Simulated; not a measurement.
**ScAl3, response to strain**

Consider ScAl$_{3}$ in the Cu3Au type structure (space group Pm-3m, No. 221; a = 4.1067 Å; relaxed with 0.1 eV smearing). Axes: x, y, z lie along the cube axes.

Strains are applied to the cell and any free atomic positions relax; under biaxial strain the out-of-plane vector relaxes too.

Level of theory: PBE (plane waves to 420 eV, PAW, without spin-orbit coupling).

Notes on the quantities. energy relative to the base: free energy F; in-plane stress: mean in-plane stress (compression positive).

```tsv
variant	volume per atom	energy relative to the base	in-plane stress
base	17.31 Å³	0 meV/atom	–
biaxial strain −3.00 %, plane normal [001], relaxed out of plane	16.51 Å³	+21 meV/atom	+7.0 GPa
biaxial strain −2.40 %, plane normal [001], relaxed out of plane	16.67 Å³	___	+5.4 GPa
biaxial strain −1.80 %, plane normal [001], relaxed out of plane	16.83 Å³	+7.4 meV/atom	+4.0 GPa
biaxial strain −1.20 %, plane normal [001], relaxed out of plane	___	+3.3 meV/atom	___
biaxial strain −0.60 %, plane normal [001], relaxed out of plane	17.15 Å³	+0.8 meV/atom	___
```

Problem. Complete the table.

Solution. 
- biaxial strain −2.40 %, plane normal [001], relaxed out of plane, energy relative to the base: +13 meV/atom
- biaxial strain −1.20 %, plane normal [001], relaxed out of plane, volume per atom: 16.99 Å³
- biaxial strain −1.20 %, plane normal [001], relaxed out of plane, in-plane stress: +2.6 GPa
- biaxial strain −0.60 %, plane normal [001], relaxed out of plane, in-plane stress: +1.2 GPa

Stability against distortions was not tested. All final runs are without spin polarisation.

The program is a quantum-chemistry and plane-wave code.
